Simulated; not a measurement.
# V_N (YN (Fm-3m) host)

The numbers are results of PBE, PAW (plane waves to 420 eV), not measurements. Cell: 64 sites, 2×2×2 repeats of a cell of 8 atoms; final energies on a 2×2×2 shifted mesh. Site at the start: the N site. Energies of charged states are corrected for periodic images (point charge plus alignment at distant sites). Dielectric constants: PBE linear response of the host. A cell of this size leaves errors of a few tenths of an eV.  Spin–orbit coupling is left out. Each state is the lowest found from its start.

Formation energies E_f are given with the Fermi level at the valence-band maximum. Chemical conditions: N-rich (Δμ(N) = 0.00 eV; only phases computed here count, gases as isolated molecules at 0 K); Y-rich (Δμ(N) = -3.40 eV; only phases computed here count, gases as isolated molecules at 0 K). Reference phases: N: N2 molecule in a box.

Charges with a result: +2, +1, 0, −1. Others weren't obtained, and one of them could lie lower, also by skipping a charge.

```
charge         moment (μB)  point group  largest move off a lattice site (Å)  image correction with alignment (eV)  E_f, N-rich (eV)  E_f, Y-rich (eV)
------  ------------------  -----------  -----------------------------------  ------------------------------------  ----------------  ----------------
+2                     1.0           Oh                                 0.13                                 -0.03              1.91             -1.49
+1†     not spin-polarised            –                                 0.09                                 -0.06                 –                 –
0†              fractional            –                                 0.09                                  0.00              3.52              0.12
−1†     not spin-polarised            –                                 0.09                                  0.09                 –                 –
```

† Not settled in this cell, so no level is given: charge +1: a level filled in part, carriers not clearly localised, level within 0.1 eV of a band edge or past it; charge 0: fractional moment, a level filled in part, carriers not clearly localised, level within 0.1 eV of a band edge or past it; charge −1: a level filled in part, carriers not clearly localised, level within 0.1 eV of a band edge or past it.

Point groups are those of the whole cell at tolerances of 0.03 and 0.1 Å ("near" where only the looser one holds); none is given for unsettled states.

Starting moments that weren't kept: charge 0 began with 1 μB and ended with 0.3.

All states together cost around 120 core-minutes (rough).
